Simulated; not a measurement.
## Band gap of GaAlAs2 (model structure, P-4m2, No. 115, 4 atoms in the cell) at several levels of theory

No measured value is used here.

| level (code) | value (eV) | cell (Å³/atom) |
|---|---|---|
| LDA | 1.03 (indirect) | 22.15 |
| PBEsol+SOC | 0.91 (direct) | 22.76 |
| r²SCAN+SOC | 1.38 (indirect) | 22.76 |
| dielectric-dependent PBEsol hybrid | 1.48 | 22.76 |
| HSE06+SOC | 1.75 (indirect) | 22.76 |
| PBE0 | 2.48 (indirect) | 22.76 |

Computed values are for a static lattice. Spin–orbit coupling is included only where a level's name says +SOC; with heavier elements it mostly lowers gaps and can invert bands.  The dielectric-dependent PBEsol hybrid took an exact-exchange fraction of 0.087 (1/ε∞ as computed). Values are at the PBEsol cell; LDA at the level's own equilibrium cell. Cutoffs and k meshes differ between the levels. The program's density-functional and Hartree–Fock values are scalar-relativistic unless marked +SOC, with PAW data made under PBE.

A model structure was made by putting elements into a prototype or built by hand; it is no filed structure, need not be a known phase, and can be a saddle point held by its symmetry.

The program is an electronic-structure code.
